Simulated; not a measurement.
CdO, alloy series

Consider CdO in the rock salt structure (space group Fm-3m, No. 225; a = 4.7683 Å).

The other end (x = 1) is FeO in the rock salt structure (space group Fm-3m, No. 225; ferromagnetic): 10.01 Å³/atom, gap zero.

Fe replaces a fraction x of Cd; each row is one arrangement (x, atoms in the cell, starting space group or random), fully relaxed.

Computed with PBE (PAW; 420 eV plane waves; spin-orbit coupling left out), earlier PAW set.

Notes on the quantities. mixing energy: to 0.01 eV only: unlike meshes or grids; deviation of the volume from the linear: Vegard-type) interpolation.

```csv
variant,largest site moment,shortest interatomic distance,mixing energy,deviation of the volume from the linear
base,0.00 μB,2.384 Å,–,–
"x(Fe) = 0.25, 8 atoms, Cmmm",3.36 μB,1.988 Å,+0.04 eV/atom,+2.4 %
"x(Fe) = 0.333, 6 atoms, P-3m1",3.51 μB,2.195 Å,+0.05 eV/atom,+0.3 %
"x(Fe) = 0.75, 8 atoms, I4/mmm",3.44 μB,2.063 Å,+0.12 eV/atom,+1.4 %
```

Each cell is one ordered arrangement of few atoms, which overstates ordering effects compared with a random alloy. No phonon test of stability was made. No Hubbard U is applied and the magnetic state is the run's own (Cd3FeO4 ferromagnetic; FeO ferromagnetic; Cd2FeO3 ferromagnetic; CdFe3O4 ferromagnetic); other magnetic orders were not tried and can change the mixing energies, the volumes and the gap. Spin-polarised in the final run: Cd3FeO4, FeO, Cd2FeO3 and CdFe3O4; the other runs are not. In its common phase, real FeO is an antiferromagnetic insulator at low temperature. A zero or small gap of CdO can be the functional's error rather than a property of the material.
